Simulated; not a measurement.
Band offsets of InP less GaAs at a (001) junction, both in the zinc blende type on the lattice of InP, plain interfaces, from a 10/10 superlattice relaxed at PBE. Every level ran on that geometry; hybrids on coarser meshes.

Values marked by level come from PBE (plane waves to 420 eV, PAW); HSE06 (plane waves to 420 eV, PAW); HSE06 with spin-orbit coupling (plane waves to 420 eV, PAW). Geometries and values that name no level are of the first. Values not marked SOC have no spin–orbit coupling; PBE gaps are too small against experiment. Its k-point mesh 7×7×1, Fermi–Dirac width 0.01 eV. HSE06 ran on meshes of its own (5×5×4, 4×4×1, 4×4×3); its edges and gaps are taken over the mesh and over extra points off it, mostly where PBE has its edges.

```
level      valence offset (eV)  conduction offset (eV)  alignment
---------  -------------------  ----------------------  ---------
HSE06                    -0.49                   +0.30          –
HSE06+SOC                -0.51                   +0.31     type I
```

Problem. Why is there no PBE row?

Solution. PBE closes the gap, or all but closes it, in a layer or in the superlattice, so band counts don't tell its edges and its line-up can't be trusted.
